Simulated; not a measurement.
Unnamed-code run on the (110) slab of NbN (cut from a parent of space group no. 225; 24 atoms in the cell): self-consistent single point.

Method: PBEsol-D4, PAW files made with PBE (plane waves; the unnamed code).

```
NbN
1.0
    4.40794     0.00000     0.00000
    0.00000     6.23378     0.00000
    0.00000     0.00000    17.87100
Nb N
12 12
Direct
  0.00000   0.87500   0.27978
  0.50000   0.12500   0.36787
  0.50000   0.62500   0.36787
  0.00000   0.37500   0.27978
  0.00000   0.37500   0.45596
  0.50000   0.62500   0.54404
  0.50000   0.12500   0.54404
  0.00000   0.87500   0.45596
  0.00000   0.87500   0.63213
  0.50000   0.12500   0.72022
  0.50000   0.62500   0.72022
  0.00000   0.37500   0.63213
  0.00000   0.62500   0.36787
  0.50000   0.37500   0.27978
  0.50000   0.87500   0.27978
  0.00000   0.12500   0.36787
  0.00000   0.12500   0.54404
  0.50000   0.87500   0.45596
  0.50000   0.37500   0.45596
  0.00000   0.62500   0.54404
  0.00000   0.62500   0.72022
  0.50000   0.37500   0.63213
  0.50000   0.87500   0.63213
  0.00000   0.12500   0.72022
```

Reference input (self-consistent single point, DFT, PBE, plane waves, PAW files): basis.ecutwfc = 30.9 Ry; kpoints.mp_grid.grid = 7 5 1; hamiltonian.xc = pbe; hamiltonian.pseudopotentials = {kind: paw} (the program's default PAW files); scf.occupations.method = methfessel_paxton; scf.occupations.width = 0.0147 Ry. This run's input differs from it in these lines:

Unnamed-code input:
```diff
@@ -37,3 +37,4 @@
 hamiltonian:
-  xc: pbe
+  xc: pbesol
+  dispersion: d4
   pseudopotentials:
```

The program printed (abridged):

```
SCF iter   1: F=—  HF=-58552.575945 eV  |F-HF|=—  |Δ(HF+E_count)|=         —  Δρ=1.53e-1  dr2=1.97e2  ethr=3.10e-3  ⟨swp⟩=7.4  Hψ=7633  notcnv=0
all-band conjugate gradients solve this SCF's bands
preconditioner: auto → LDOS
SCF iter   2: F=—  HF=-58521.849360 eV  |F-HF|=—  |Δ(HF+E_count)|=    3.07e1  S|Δr|=    0.00e0  Δρ=1.20e-1  dr2=9.47e1  ethr=3.10e-3  ⟨swp⟩=5.9  Hψ=4546  notcnv=0  defer=104
   [... lines left out ...]
SCF iter  10: F=—  HF=-58508.561234 eV  |F-HF|=—  |Δ(HF+E_count)|=   2.53e-4  S|Δr|=    0.00e0  Δρ=7.54e-6  dr2=7.92e-7  ethr=9.81e-9  ⟨swp⟩=2.9  Hψ=2550  notcnv=0  defer=77
SCF iter  11: F=—  HF=-58508.561234 eV  |F-HF|=—  |Δ(HF+E_count)|=   2.43e-7  S|Δr|=    0.00e0  Δρ=5.27e-6  dr2=3.15e-7  ethr=4.63e-11  ⟨swp⟩=19.8  Hψ=9364  notcnv=0
SCF iter  12: F=-58508.561234 eV  HF=-58508.561234 eV  |F-HF|=4.43e-9  |Δ(HF+E_count)|=   1.74e-8  S|Δr|=    0.00e0  Δρ=1.46e-6  dr2=1.24e-8  ethr=4.63e-11  ⟨swp⟩=3.7  Hψ=5988  notcnv=0
SCF 1 converged in 12 iterations: F = -58508.561234 eV  dr2 = 1.24e-8
Stability not checked (fill_not_monotonic)
Free energy (F): -58508.561234 eV
Internal energy: -58508.525236 eV  (E = F + TS)
E sigma→0 (E₀):  -58508.552235 eV
Entropy (-TS):   -0.035998 eV (-1.500 meV/atom)
Fermi energy:    8.675133 eV
--- Forces (eV/Å), atoms counted from 1 ---
  atom   1  Nb     0.00000000     0.00000000     2.80559018
  atom   2  Nb     0.00000000     0.00000000    -1.01526782
  atom   3  Nb     0.00000000     0.00000000    -1.01526782
  atom   4  Nb     0.00000000     0.00000000     2.80559018
   [... lines left out ...]
  atom  24  N     -0.00000000     0.00000000    -0.01150853
--- Stress (GPa, compression-positive) ---
      -16.221578      -0.000000       0.000000
        0.000000      -8.503791       0.000000
        0.000000       0.000000      -9.349468
  P = ⅓ Tr σ = -11.3583 GPa (-113.583 kbar)
  The stress holds the Pulay correction. Without it, at fixed plane waves, as pw.x and ABINIT print it: P = -11.4874 GPa
```

The run converged in 12 iterations. Against the reference run the largest force goes from 2.237 to 2.806 eV/Å.

The starting cell comes from a database of computed structures (which also holds hypothetical and non-ambient phases and stackings), without a prior relaxation at this level. The slab is cut from that crystal, and its faces are unrelaxed. Its lattice was rescaled in the plane by a random factor within 2.5 % of one. Spin polarisation is off. Forces in this geometry exceed 1 eV/Å.

Cost on one core of a shared machine: roughly 40 s.
